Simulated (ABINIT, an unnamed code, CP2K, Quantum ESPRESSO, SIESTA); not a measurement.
# One structure in several programs: Cu₃N (Pm-3m, 4 atoms in the cell)

Self-consistent single point.

```
Cu3N
1.0
    3.74986     0.00000     0.00000
    0.00000     3.74986     0.00000
    0.00000     0.00000     3.74986
Cu N
3 1
Direct
  0.00000   0.00000   0.50000
  0.50000   0.00000   0.00000
  0.00000   0.50000   0.00000
  0.00000   0.00000   0.00000
```

Shared settings, as the unnamed code writes them: kpoints.mp_grid.grid = 6 6 6; scf.occupations.method = fermi_dirac; scf.occupations.width = 0.01 Ry. Potentials and cutoffs stand in the table.

```csv
code,model,pressure (GPa),cutoff
ABINIT,"LDA (PW92), PAW (JTH v2.0 LDA PAW)",-3.43,60 Ry
unnamed code,"LDA (PW92), PAW files made with PBE",-3.73,default
CP2K,"LDA (Pade form), GPW, DZVP-MOLOPT-SR-GTH basis, GTH-PADE potentials (GTH_POTENTIALS)",-0.23,grid 600 Ry
Quantum ESPRESSO,"LDA (PZ), GBRV 1.5 ultrasoft (LDA) pseudopotentials",-3.70,50 Ry
SIESTA,"LDA PW92, numerical atomic orbitals DZP, PseudoDojo LDA standard norm-conserving potentials (rewritten from UPF to PSML)",-2.07,grid 300 Ry
```

On the unnamed code's run: spin polarisation is off.

CP2K and SIESTA use small atom-centred bases, whose incompleteness enters pressures, forces and empty levels differently from a plane-wave cutoff. The unnamed code's pressure is given at a fixed set of plane waves, as the other plane-wave codes print theirs; with its correction for the finite basis it is -3.42 GPa (the shift shows how far the cutoff is from converged). The same LDA comes in different parametrisations, which differ slightly. In the pressure, CP2K (by 3.46) and SIESTA (by 1.63) lie more than 1 GPa from the median of the plane-wave programs.

The starting cell comes from a database of computed structures (which also holds hypothetical and non-ambient phases and stackings), without a prior relaxation at this level. Its lattice was rescaled by a random factor within 2.5 % of one.

Left out of this page: GPAW and Elk (not drawn, or without a comparable value); FLEUR (with a known weakness of the program).

Keys are those of the unnamed code.
